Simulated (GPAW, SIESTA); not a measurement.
A SIESTA input for a self-consistent single point of V2AsC (P6_3/mmc, 8 atoms in the cell) (DFT, GGA PBEsol, numerical atomic orbitals DZP, PseudoDojo PBEsol standard norm-conserving potentials (rewritten from UPF to PSML)):

```
# files in the folder: V.psml As.psml C.psml (PseudoDojo PBEsol standard)
SystemName  V2AsC
SystemLabel v2asc

NumberOfAtoms                8
NumberOfSpecies              3
%block ChemicalSpeciesLabel
  1 23 V
  2 33 As
  3 6 C
%endblock ChemicalSpeciesLabel
LatticeConstant              1.0 Ang
%block LatticeVectors
     3.114310000    0.000000000    0.000000000
    -1.557155000    2.697072000    0.000000000
     0.000000000    0.000000000   11.251590000
%endblock LatticeVectors
AtomicCoordinatesFormat      Ang
%block AtomicCoordinatesAndAtomicSpecies
     1.557156557    0.899023101    6.659928637  1
    -0.000001557    1.798048899    4.591661363  1
    -0.000001557    1.798048899    1.034133637  1
     1.557156557    0.899023101   10.217456363  1
     1.557156557    0.899023101    2.812897500  2
    -0.000001557    1.798048899    8.438692500  2
     0.000000000    0.000000000    5.625795000  3
     0.000000000    0.000000000    0.000000000  3
%endblock AtomicCoordinatesAndAtomicSpecies

XC.functional                GGA
XC.authors                   PBEsol
PAO.BasisSize                DZP
PAO.EnergyShift              0.01 Ry
MeshCutoff                   300 Ry
%block kgrid.MonkhorstPack
    9   0   0  0.0
    0   9   0  0.0
    0   0   2  0.0
%endblock kgrid.MonkhorstPack
OccupationFunction           FD
ElectronicTemperature        1160.45 K

MaxSCFIterations             150
SCF.Mixer.Method             Broyden
SCF.Mixer.Weight             0.1
SCF.Mixer.History            6
SCF.DM.Tolerance             1.0E-04
Diag.ParallelOverK           true
WriteForces                  true
```

Question: Give the GPAW input for the same structure, mesh, smearing and functional.

Answer: This is the input that was run; spellings and numerical settings could be chosen otherwise.

```python
from ase import Atoms
from ase.units import GPa
from gpaw import GPAW, PW, FermiDirac

atoms = Atoms(['V', 'V', 'V', 'V', 'As', 'As', 'C', 'C'],
              cell=[[3.114310, 0.000000, 0.000000],
                    [-1.557155, 2.697072, 0.000000],
                    [0.000000, 0.000000, 11.251590]],
              scaled_positions=[[0.666667, 0.333333, 0.591910],
                                [0.333333, 0.666667, 0.408090],
                                [0.333333, 0.666667, 0.091910],
                                [0.666667, 0.333333, 0.908090],
                                [0.666667, 0.333333, 0.250000],
                                [0.333333, 0.666667, 0.750000],
                                [0.000000, 0.000000, 0.500000],
                                [0.000000, 0.000000, 0.000000]],
              pbc=True)

calc = GPAW(mode=PW(950),
            xc='PBEsol',
            kpts={'size': (9, 9, 2), 'gamma': True},
            occupations=FermiDirac(0.1),
            nbands=-12,
            symmetry={'symmorphic': False, 'tolerance': 0.0005},
            maxiter=100,
            txt='-')

atoms.calc = calc

energy = atoms.get_potential_energy()
print('Energy (eV):', round(energy, 6))
forces = atoms.get_forces()
print('Forces (eV/Ang):')
print(forces.round(5))
stress = atoms.get_stress()
print('Stress (GPa, Voigt):', (stress / GPa).round(4))
```

Basis settings and potentials, where a program has them, do not carry over. This input uses DFT PBEsol, plane waves, GPAW PAW datasets PBEsol (made by gpaw-setup).

The starting cell comes from a database of computed structures (which also holds hypothetical and non-ambient phases and stackings), without a prior relaxation at this level.
